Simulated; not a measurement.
Consider the following.

```
CELL_PARAMETERS angstrom
      3.77366     0.00397     0.00397
      0.00397     3.77366     0.00397
      0.00397     0.00397     3.77366
ATOMIC_POSITIONS crystal
  La 0.50000 0.50000 0.50000
  Al 0.00000 0.00000 0.00000
  O  0.00000 0.50000 0.00000
  O  0.50000 0.00000 0.00000
  O  0.00000 0.00000 0.50000
```

Level of theory: PBEsol with spin-orbit coupling, rigid bands (plane waves, PAW). Condition of this run: uniaxial stress along [111] of -1 GPa (compression positive) (the target of the relaxation). Cell: cell and atoms relaxed with PBEsol, then loaded as said. This is the perovskite without octahedral tilts, which LaAlO₃ takes only at high temperature; at room temperature its octahedra are tilted.

### Question
Predict the electron conductivity mass (n e² τ/σ) at 300 K, with σ taken as the diagonal element along a Cartesian axis (x, y and z are alike here).

### Answer
0.57 mₑ.

### Question
What conductivity effective mass do dilute holes have at 300 K, from the same diagonal element?

### Answer
1.57 mₑ.

### Question
And the band gap?

### Answer
3.43 eV at this level; semilocal functionals usually fall short of the measured gap.

Rigid bands, one relaxation time for all states, no polarons.
